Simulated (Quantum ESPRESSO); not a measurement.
# One base run on Y2C (R-3m, 3 atoms in the cell) and variants with one or two settings moved

Space group R-3m, hexagonal axes (No. 166); a = b = 3.625 Å, c = 17.964 Å, α = β = 90.00°, γ = 120.00°

```tsv
atom	site	symmetry	x	y	z
C	3a	-3m	0.0000	0.0000	0.0000
Y	6c	3m	0.0000	0.0000	0.2579
```
(The calculation used a cell of 3 atoms; values per cell refer to that cell.)

Base run A: PBEsol, GBRV 1.5 ultrasoft (PBESOL) pseudopotentials run with Quantum ESPRESSO, self-consistent single point.

Its settings: ecutwfc = 40 Ry; ecutrho = 320 Ry; occupations = smearing; smearing = fd; degauss = 0.0036749 Ry; potentials = {C: c_pbesol_v1.2.uspp.F.UPF, Y: y_pbesol_v1.4.uspp.F.UPF}; K_POINTS = automatic 11 11 11 0 0 0; conv_thr = 1e-10 Ry.

The starting cell comes from a database of published, mostly measured structures (it also holds non-ambient and calculated ones), without a prior relaxation at this level.

ΔF is the free energy per atom less that of run A. 

Run A gave: pressure (GPa) -2.98; largest force (eV/Å) 0.543; k-points 146.

Runs:
- B: degauss: 0.0036749 Ry → 0.0073499 Ry; K_POINTS: automatic 11 11 11 0 0 0 → automatic 12 12 12 0 0 0
- C: lattice scaled by 0.97; ecutwfc: 40 Ry → 24 Ry; ecutrho: 320 Ry → 192 Ry
- D: K_POINTS: automatic 11 11 11 0 0 0 → automatic 11 11 11 1 1 1
- E: mixing_ndim: default → 4
- F: conv_thr: 1e-10 Ry → default

Q: What does run F change against A?

A: The free energy is nearly the same (within 1 meV/atom), the pressure hardly changes (-2.98 to -3.00 GPa) and the largest force goes from 0.543 to 0.553 eV/Å.

```
run  ΔF (meV/atom)  pressure (GPa)  largest force (eV/Å)  k-points
---  -------------  --------------  --------------------  --------
A             0.00           -2.98                 0.543       146
B            -11.4           -2.99                 0.563       189
C             51.8            3.82                 0.211       146
D             0.00           -2.98                 0.544       146
E             0.00           -2.98                 0.543       146
F             0.00           -3.00                 0.553       146
```
